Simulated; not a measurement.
Surface energy of the (111) surface of fcc Ag in its 1x1 cell, outermost plane spacing 2.40 Å in the ideal cut, worked from total energies, which count from the potentials' own zero.

Computed with PBE (plane waves to 420 eV, PAW).

Set-up: 6 atoms, 12.0 Å thick at the start; mesh 15x15x1; 0.1 eV smearing; dipole correction on; all atoms relaxed; symmetry of the start imposed; no spin, no spin-orbit, no U.

```tsv
quantity	value
slab, Ag6	-45542.6130 eV
bulk cell, Ag, on the slab's in-plane mesh	-7590.5517 eV
area of one face	7.452 Å²
```

Q: What surface energy follows, as the mean over the slab's two faces?

A: the slab holds N = 6 bulk cells, so E(slab) − N·E(bulk) = 0.697 eV. Divided by 2A = 14.90 Å² this is 46.8 meV/Å², and with 1 eV/Å² = 16.02 J/m², γ = 0.75 J/m².
